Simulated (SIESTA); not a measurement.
A self-consistent single point of SnTe (I4mm, 2 atoms in the cell) with SIESTA.

Level of theory: SIESTA 5.4.2 with GGA PBEsol, numerical atomic orbitals DZP, PseudoDojo PBEsol standard norm-conserving potentials (rewritten from UPF to PSML).

```yaml
crystal:
  lattice:
    - [0.00000, 3.14420, 3.14420]
    - [3.14420, 0.00000, 3.14420]
    - [3.14420, 3.14420, 0.00000]
  atoms:
    - { symbol: Sn, position: [0.00795, 0.00795, 0.99205] }
    - { symbol: Te, position: [0.50000, 0.50000, 0.50000] }
```

Reference input (self-consistent single point, DFT, GGA PBEsol, numerical atomic orbitals DZP, PseudoDojo PBEsol standard norm-conserving potentials (rewritten from UPF to PSML)): XC.functional = GGA; XC.authors = PBEsol; potentials = PseudoDojo PBEsol standard; PAO.BasisSize = DZP; PAO.EnergyShift = 0.01 Ry; MeshCutoff = 350 Ry; kgrid.MonkhorstPack = 3 3 3; OccupationFunction = FD; ElectronicTemperature = 10 meV; MaxSCFIterations = 150; SCF.Mixer.Method = Pulay; SCF.Mixer.Weight = 0.25. This run's input differs from it in these lines:

```diff
@@ -25,3 +25,3 @@
 PAO.BasisSize                DZP
-PAO.EnergyShift              0.01 Ry
+PAO.EnergyShift              0.001 Ry
 MeshCutoff                   350 Ry
```

Output, abridged:

```
        iscf     Eharris(eV)        E_KS(eV)     FreeEng(eV)     dDmax    Ef(eV) dHmax(eV)
   scf:    1    -4984.570201    -4987.060935    -4987.060935  0.430918 -3.768515  1.501759
   scf:    2    -4987.139250    -4987.104420    -4987.104420  0.044062 -3.723836  0.820808
   scf:    3    -4987.124480    -4987.117360    -4987.117360  0.042553 -3.770427  0.258840
   scf:    4    -4987.118965    -4987.118290    -4987.118290  0.014105 -3.939645  0.014534
   scf:    5    -4987.118179    -4987.118267    -4987.118267  0.002972 -3.933205  0.032061
   scf:    6    -4987.118333    -4987.118310    -4987.118310  0.001239 -3.942888  0.002667
   scf:    7    -4987.118311    -4987.118310    -4987.118310  0.000105 -3.943212  0.000837
   scf:    8    -4987.118310    -4987.118310    -4987.118310  0.000013 -3.943293  0.000535
SCF Convergence by DM+H criterion
max |DM_out - DM_in|         :     0.0000133570
max |H_out - H_in|      (eV) :     0.0005352431
SCF cycle converged after 8 iterations

Using DM_out to compute the final energy and forces

siesta: E_KS(eV) =            -4987.1183

siesta: E_KS - E_eggbox =     -4987.1183

siesta: Atomic forces (eV/Ang):
     1    0.000001    0.000001    0.019145
     2   -0.000002   -0.000002   -0.019067
   Tot   -0.000000   -0.000000    0.000078
   Max    0.019145
   Res    0.011031    sqrt( Sum f_i^2 / 3N )
   Max    0.019145    constrained

Stress tensor Voigt[x,y,z,yz,xz,xy] (kbar):      -12.87      -12.87      -14.12       -0.20       -0.20       -0.20
(Free)E + p*V (eV/cell)    -4986.6027
Target enthalpy (eV/cell)    -4987.1183

siesta: Program's energy decomposition (eV):
siesta: FreeEng =     -4987.118310

   [... lines left out ...]
siesta: Cell volume =         62.167082 Ang**3
siesta:          13.28909724         13.79703691  kBar
   [... lines left out ...]
               5dxz    5dx2-y2
   2 16.240   1.867   0.036   1.039   1.029   1.039   0.220   0.226   0.220
              2.001   2.001   2.001   2.001   2.001   0.069   0.069   0.176

              0.069   0.176

mulliken: Qtot =       30.000

Mulliken Atomic Populations:
Atom #   charge [q] valence [e]  Species
     1     0.240448   13.759552  Sn
     2    -0.240448   16.240448  Te
 Total    -0.000000
```

The run converged in 8 iterations. Against the reference run the free energy goes down by 730 meV/atom, the pressure goes from 0.92 to 1.33 GPa, the largest force goes from 0.007 to 0.019 eV/Å and reverses its direction, and the gap on the mesh goes from 1.581 to 1.615 eV. This is not the gap of SnTe: the 3 × 3 × 3 mesh, centred on Γ, misses the L point, where the rocksalt phase has its much narrower gap.

The starting cell has typed, rounded lattice constants, without a prior relaxation at this level. Its lattice was rescaled by up to half a per cent. One atom was moved a little off its rocksalt site on purpose, which lowers the symmetry to I4mm. Spin-orbit coupling is off. Values carry the incompleteness of an atom-centred basis.

Cost on one core of a shared machine: roughly 60 s.
